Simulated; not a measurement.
Starting geometry of a relaxation of a model of amorphous germanium selenide (Ge₁₂Se₄₈), as a machine-learned potential (CHGNet) left it. It is a model cell: composition and starting density were chosen by hand, and all elements were melted together.

```yaml
crystal:
  lattice:
    - [12.09630, 0.00000, 0.00000]
    - [0.00000, 12.09630, 0.00000]
    - [0.00000, 0.00000, 12.09630]
  atoms:
    - { symbol: Ge, position: [0.90236, 0.83986, 0.89322] }
    - { symbol: Ge, position: [0.91236, 0.35939, 0.86635] }
    - { symbol: Ge, position: [0.82681, 0.15248, 0.40230] }
    - { symbol: Ge, position: [0.10717, 0.86865, 0.16149] }
    - { symbol: Ge, position: [0.57117, 0.49000, 0.73279] }
    - { symbol: Ge, position: [0.70653, 0.46818, 0.26472] }
    - { symbol: Ge, position: [0.61570, 0.22791, 0.84079] }
    - { symbol: Ge, position: [0.44156, 0.97981, 0.70901] }
    - { symbol: Ge, position: [0.90063, 0.95541, 0.62075] }
    - { symbol: Ge, position: [0.18054, 0.61611, 0.27424] }
    - { symbol: Ge, position: [0.49143, 0.05958, 0.19766] }
    - { symbol: Ge, position: [0.19384, 0.47227, 0.77836] }
    - { symbol: Se, position: [0.06973, 0.49071, 0.59488] }
    - { symbol: Se, position: [0.88022, 0.31718, 0.09913] }
    - { symbol: Se, position: [0.36057, 0.61951, 0.18350] }
    - { symbol: Se, position: [0.32575, 0.81055, 0.72111] }
    - { symbol: Se, position: [0.79095, 0.78124, 0.04852] }
    - { symbol: Se, position: [0.68380, 0.65693, 0.32274] }
    - { symbol: Se, position: [0.89784, 0.85572, 0.44583] }
    - { symbol: Se, position: [0.85118, 0.39817, 0.39444] }
    - { symbol: Se, position: [0.31381, 0.13451, 0.66574] }
    - { symbol: Se, position: [0.49035, 0.09962, 0.51239] }
    - { symbol: Se, position: [0.74828, 0.95889, 0.37523] }
    - { symbol: Se, position: [0.18593, 0.92364, 0.98423] }
    - { symbol: Se, position: [0.14840, 0.42127, 0.30798] }
    - { symbol: Se, position: [0.85361, 0.14637, 0.60353] }
    - { symbol: Se, position: [0.51902, 0.62530, 0.59306] }
    - { symbol: Se, position: [0.55604, 0.34253, 0.30480] }
    - { symbol: Se, position: [0.14350, 0.62565, 0.89677] }
    - { symbol: Se, position: [0.24654, 0.85806, 0.31053] }
    - { symbol: Se, position: [0.63947, 0.19279, 0.20919] }
    - { symbol: Se, position: [0.04198, 0.32011, 0.69072] }
    - { symbol: Se, position: [0.47227, 0.50329, 0.90478] }
    - { symbol: Se, position: [0.09630, 0.91940, 0.67459] }
    - { symbol: Se, position: [0.16754, 0.73281, 0.43871] }
    - { symbol: Se, position: [0.56830, 0.93005, 0.55882] }
    - { symbol: Se, position: [0.53705, 0.34197, 0.99235] }
    - { symbol: Se, position: [0.67323, 0.93618, 0.08528] }
    - { symbol: Se, position: [0.23743, 0.31206, 0.88147] }
    - { symbol: Se, position: [0.58273, 0.30639, 0.66090] }
    - { symbol: Se, position: [0.01809, 0.00579, 0.92417] }
    - { symbol: Se, position: [0.27056, 0.50260, 0.59788] }
    - { symbol: Se, position: [0.44195, 0.82280, 0.87262] }
    - { symbol: Se, position: [0.52669, 0.05117, 0.87869] }
    - { symbol: Se, position: [0.95911, 0.00582, 0.18928] }
    - { symbol: Se, position: [0.52494, 0.86290, 0.19532] }
    - { symbol: Se, position: [0.02065, 0.11597, 0.33698] }
    - { symbol: Se, position: [0.29900, 0.43348, 0.18245] }
    - { symbol: Se, position: [0.71325, 0.63376, 0.62354] }
    - { symbol: Se, position: [0.04081, 0.68372, 0.14951] }
    - { symbol: Se, position: [0.76910, 0.89839, 0.75897] }
    - { symbol: Se, position: [0.17358, 0.05192, 0.55382] }
    - { symbol: Se, position: [0.33408, 0.12495, 0.08921] }
    - { symbol: Se, position: [0.99076, 0.68797, 0.79207] }
    - { symbol: Se, position: [0.76059, 0.53976, 0.79218] }
    - { symbol: Se, position: [0.86814, 0.59342, 0.36605] }
    - { symbol: Se, position: [0.80545, 0.18196, 0.87499] }
    - { symbol: Se, position: [0.76999, 0.47634, 0.07219] }
    - { symbol: Se, position: [0.06548, 0.33139, 0.99752] }
    - { symbol: Se, position: [0.32067, 0.12628, 0.28408] }
```

All values below come from PBE-D3(BJ), scalar-relativistic without spin-orbit coupling, PAW (unnamed code default set, large-core Se) (plane waves to 420 eV). Sampling: one k-point at (1/4, 1/4, 1/4); Fermi-Dirac width 0.05 eV; no spin polarisation. The cell may change its volume, not its shape.

Neighbours within Ge-Ge 2.85 Å, Ge-Se 2.70 Å, Se-Se 2.66 Å count as bonded.

Task: What does the relaxation do?

Result: The energy falls by 140 meV/atom in 34 steps, and the largest force component goes from 1.50 to 0.027 eV/Å. The run converged. The volume changes by -6.8 %, to 1649.5 Å³ (the energy change holds a step of up to some meV/atom where a fresh plane-wave basis is taken at the new cell). Stress components of up to 0.4 GPa stay. Mean coordination at one set of cut-offs (metal atoms count anions alone where O, N, F or Cl are present): Ge 3.83 to 3.83, Se 2.00 to 1.96. A later run seeded with moments lost them.

Task: Which 6 atoms move most, and how (Å, apart from the cell's own change and a common shift)?

Result: 
| atom | dx | dy | dz |
|---|---|---|---|
| Se60 | 0.65 | 0.25 | 1.14 |
| Se49 | -0.03 | -0.51 | -1.18 |
| Se14 | 1.01 | -0.10 | 0.52 |
| Se48 | -0.09 | -1.00 | -0.48 |
| Se43 | -0.54 | 0.13 | 0.96 |
| Se13 | -0.13 | 0.94 | -0.51 |
